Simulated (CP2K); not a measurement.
Several settings converged on a (111) slab of ZrO2 (cut from a parent of space group no. 225; 6 atoms in the cell)

```yaml
crystal:
  lattice:
    - [3.61717, 0.00000, 0.00000]
    - [1.80859, 3.13256, 0.00000]
    - [0.00000, 0.00000, 18.43010]
  atoms:
    - { symbol: O, position: [0.33333, 0.33333, 0.37981] }
    - { symbol: O, position: [0.00000, 0.00000, 0.45994] }
    - { symbol: O, position: [0.66667, 0.66667, 0.54006] }
    - { symbol: O, position: [0.33333, 0.33333, 0.62019] }
    - { symbol: Zr, position: [0.66667, 0.66667, 0.41987] }
    - { symbol: Zr, position: [0.00000, 0.00000, 0.58012] }
```

Base method: PBE, GPW, DZVP-MOLOPT-SR-GTH basis, GTH-PBE potentials (GTH_POTENTIALS) run with CP2K.

Base settings: CUTOFF = 500 Ry; REL_CUTOFF = 50 Ry; SMEAR/METHOD = FERMI_DIRAC; ELECTRONIC_TEMPERATURE = 116.05 K; KPOINTS/SCHEME = MONKHORST-PACK 4 4 1; GAMMA_CENTERED = T; XC_FUNCTIONAL = PBE; O/BASIS_SET = DZVP-MOLOPT-SR-GTH; O/POTENTIAL = GTH-PBE-q6; Zr/BASIS_SET = DZVP-MOLOPT-SR-GTH.

Core times come from one kind of shared machine, to one figure; runs under 30 s give none.

**The vacuum**

The mesh stays at the base's, so the ladder's end is converged at best in this setting alone.

Only quantities that move along the ladder and can be compared are tabulated; forces are left out, as grid noise moves with the cell.

| vacuum between outermost atoms (Å) | free energy less the last step's (meV/atom) | gap on the mesh (eV) | core time / last (rough) |
|---|---|---|---|
| 3.0 | 11.26 | 3.504 | 0.8 |
| 5.0 | -1.89 | 3.708 | 0.8 |
| 7.0 | -0.13 | 3.714 | 0.8 |
| 10.0 | 0.26 | 3.713 | 0.8 |
| 14.0 | 0.15 | 3.714 | 1.0 |
| 30.0 | 0.00 | 3.714 | 1 |

Smallest vacuum between outermost atoms (Å) that holds the free energy within 1 meV/atom of the last step, with all finer ones: 7.0; the step before is off by 1.9 meV/atom.

Smallest vacuum between outermost atoms (Å) that holds the gap on the mesh within 0.02 eV of the last step, with all finer ones: 5.0; the step before is off by 0.21 eV.

**The cutoff of the density grid**

The mesh stays at the base's, so the ladder's end is converged at best in this setting alone.

Only quantities that move along the ladder and can be compared are tabulated.

```csv
CUTOFF,free energy less the last step's (meV/atom),largest difference of a force vector from the last step's (eV/Å),core time / last (rough)
250 Ry,-4.50,0.283,0.5
300 Ry,-2.00,0.031,0.5
350 Ry,-2.78,0.139,0.4
420 Ry,-2.14,0.120,0.6
500 Ry,-0.41,0.104,0.8
600 Ry,-0.05,0.038,0.4
1000 Ry,0.00,0.000,1
```

Coarsest CUTOFF that holds the free energy within 0.5 meV/atom of the last step, with all finer ones: 500 Ry; the step before is off by 2.1 meV/atom.

Coarsest CUTOFF that holds the forces within 0.02 eV/Å: not settled: the last two steps still differ by 0.038 eV/Å, over half the tolerance, so the ladder does not show it.

On the base run: the starting cell has typed, rounded lattice constants, without a prior relaxation at this level. The slab is cut from that crystal, and its faces are unrelaxed. Its lattice was rescaled by up to half a per cent. Spin polarisation is off, though cut faces can carry moments; a gap of a slab can lie between surface states. Values carry the incompleteness of an atom-centred basis. In the base run, forces exceed 1 eV/Å.
